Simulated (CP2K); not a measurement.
Band structure of a (111) slab of WC (cut from a parent of space group no. 187; 8 atoms in the cell).

```xyz
8
Lattice="4.0693 0.0000 0.0000 0.9355 3.9603 0.0000 0.0000 0.0000 14.5402" Properties=species:S:1:pos:R:3 pbc="T T T"
W      2.0823     1.6477     5.6486
W      4.0624     3.2145     6.9458
W      1.0377     0.8211     8.2430
W      3.0178     2.3880     9.5402
C      4.1169     2.1844     5.0000
C      2.0277     3.7512     6.2972
C      3.0723     1.3578     7.5944
C      0.9831     2.9246     8.8916
```

Level of theory: PBE, GPW, DZVP-MOLOPT-SR-GTH basis, GTH-PBE potentials (GTH_POTENTIALS) run with CP2K.

Settings: CUTOFF = 500 Ry; REL_CUTOFF = 50 Ry; SMEAR/METHOD = FERMI_DIRAC; ELECTRONIC_TEMPERATURE = 580.23 K; KPOINTS/SCHEME = MONKHORST-PACK 5 5 1; XC_FUNCTIONAL = PBE; W/BASIS_SET = DZVP-MOLOPT-SR-GTH-q14; W/POTENTIAL = GTH-PBE-q14; C/BASIS_SET = DZVP-MOLOPT-SR-GTH-q4; C/POTENTIAL = GTH-PBE-q4; METHOD = GPW; EPS_DEFAULT = 1e-10; EXTRAPOLATION = USE_GUESS; NGRIDS = 5.

The starting cell comes from a database of computed structures (which also holds hypothetical and non-ambient phases and stackings), without a prior relaxation at this level. The slab is cut from that crystal, and its faces are unrelaxed. Its lattice was rescaled in the plane by a random factor within 2.5 % of one. Spin-orbit coupling is off. Spin polarisation is off. The two faces of this cut differ, and no dipole correction was used. Values carry the incompleteness of an atom-centred basis.

Levels in eV from the Fermi level, bands 33 to 38:
| point | 33 | 34 | 35 | 36 | 37 | 38 |
|---|---|---|---|---|---|---|
| Γ | -1.42 | -1.29 | -0.61 | 0.00 | 0.54 | 0.59 |
| X | -1.35 | -0.92 | -0.76 | -0.16 | 0.05 | 0.52 |
| A1 | -1.35 | -0.92 | -0.76 | -0.16 | 0.05 | 0.52 |
| Y | -1.39 | -1.10 | -0.90 | -0.17 | 0.22 | 0.52 |

No band crosses the Fermi level by more than 0.03 eV along this path.

Higher empty bands are left out: an atom-centred basis made for the valence describes them poorly.
